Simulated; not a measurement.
Levels about the gap of amorphous B32N32Ru (65 atoms in a cell of 670 Å³, 2.22 g/cm³; zone centre alone, so wide bands show as single levels with stretches between that a denser mesh fills), at the geometry that PBE relaxed, where it gives 0.1 GPa on a denser mesh. The participation number counts the atoms over which a state spreads; weights are charges in smoothed Voronoi cells. The levels come from a single point, so bond lengths are those of that geometry. Method of the levels: PBE, scalar-relativistic without spin-orbit coupling. Sampling: the zone centre alone; Fermi-Dirac width 0.01 eV; collinear spin, started from moments on atoms; no Hubbard U, moments started parallel, and no other order was tried (at the end a net moment of 2.0 μB). In the spin-polarised cell the level spacing at the Fermi energy can part levels of unlike spin. At PBE the levels at both edges of the gap are largest on the Ru atom and spread over only a few atoms. They lie 0.38 eV apart at the zone centre, which is a value of this cell and mesh.

Preparation: random packing, a CHGNet melt and quench, and a DFT relaxation. N atoms were pushed apart under 1.9 Å during the dynamics, to hinder bonds among them. The hot cell started wider than the set density and was brought back towards it in steps. It is the lowest in DFT energy of 2 quenches. It is a model cell: composition and starting density were chosen by hand, and all elements were melted together. No dispersion term was used. Its density started from a set value of 2.22 and ended at 2.22 g/cm³. The quench (nominally 870 K/ps over its main leg) was far faster than any real one, so the model tends to hold more defects than a real film. A cell of this size samples the disorder only roughly. The volume was held where the preparation left it, at a PBE pressure of 0.1 GPa. Stress components on the final sampling reach 3.1 GPa.

```json
[
 {"E - E(highest filled), eV": "-0.88", "filling": "filled", "spin": "dn", "participation number": "18.3", "largest on": "N, 3 neighbours", "weight N": "0.72", "weight B": "0.18", "weight Ru": "0.10"},
 {"E - E(highest filled), eV": "-0.81", "filling": "filled", "spin": "up", "participation number": "7.4", "largest on": "Ru, 5 neighbours", "weight N": "0.56", "weight B": "0.13", "weight Ru": "0.31"},
 {"E - E(highest filled), eV": "-0.73", "filling": "filled", "spin": "up", "participation number": "10.3", "largest on": "Ru, 5 neighbours", "weight N": "0.62", "weight B": "0.18", "weight Ru": "0.21"},
 {"E - E(highest filled), eV": "-0.70", "filling": "filled", "spin": "dn", "participation number": "13.1", "largest on": "N, 3 neighbours", "weight N": "0.80", "weight B": "0.16", "weight Ru": "0.04"},
 {"E - E(highest filled), eV": "-0.40", "filling": "filled", "spin": "dn", "participation number": "4.2", "largest on": "Ru, 5 neighbours", "weight N": "0.32", "weight B": "0.21", "weight Ru": "0.47"},
 {"E - E(highest filled), eV": "-0.35", "filling": "filled", "spin": "up", "participation number": "9.0", "largest on": "Ru, 5 neighbours", "weight N": "0.53", "weight B": "0.24", "weight Ru": "0.24"},
 {"E - E(highest filled), eV": "0.00", "filling": "filled", "spin": "up", "participation number": "6.6", "largest on": "Ru, 5 neighbours", "weight N": "0.32", "weight B": "0.32", "weight Ru": "0.35"},
 {"E - E(highest filled), eV": "0.38", "filling": "empty", "spin": "dn", "participation number": "4.6", "largest on": "Ru, 5 neighbours", "weight N": "0.35", "weight B": "0.25", "weight Ru": "0.41"},
 {"E - E(highest filled), eV": "0.70", "filling": "empty", "spin": "dn", "participation number": "6.0", "largest on": "Ru, 5 neighbours", "weight N": "0.27", "weight B": "0.35", "weight Ru": "0.38"},
 {"E - E(highest filled), eV": "0.85", "filling": "empty", "spin": "up", "participation number": "4.1", "largest on": "Ru, 5 neighbours", "weight N": "0.28", "weight B": "0.24", "weight Ru": "0.48"},
 {"E - E(highest filled), eV": "1.14", "filling": "empty", "spin": "dn", "participation number": "4.3", "largest on": "Ru, 5 neighbours", "weight N": "0.27", "weight B": "0.26", "weight Ru": "0.47"},
 {"E - E(highest filled), eV": "1.86", "filling": "empty", "spin": "up", "participation number": "20.2", "largest on": "B, 3 neighbours", "weight N": "0.28", "weight B": "0.64", "weight Ru": "0.09"},
 {"E - E(highest filled), eV": "1.94", "filling": "empty", "spin": "dn", "participation number": "18.8", "largest on": "B, 3 neighbours", "weight N": "0.28", "weight B": "0.69", "weight Ru": "0.03"},
 {"E - E(highest filled), eV": "2.04", "filling": "empty", "spin": "up", "participation number": "11.7", "largest on": "B, 3 neighbours", "weight N": "0.24", "weight B": "0.69", "weight Ru": "0.07"}
]
```

Most localised among these is the empty level at +0.85 eV, on a Ru atom, which has 5 neighbours (B 2.02 Å, N 2.02 Å, N 2.07 Å, N 2.20 Å, B 2.21 Å).
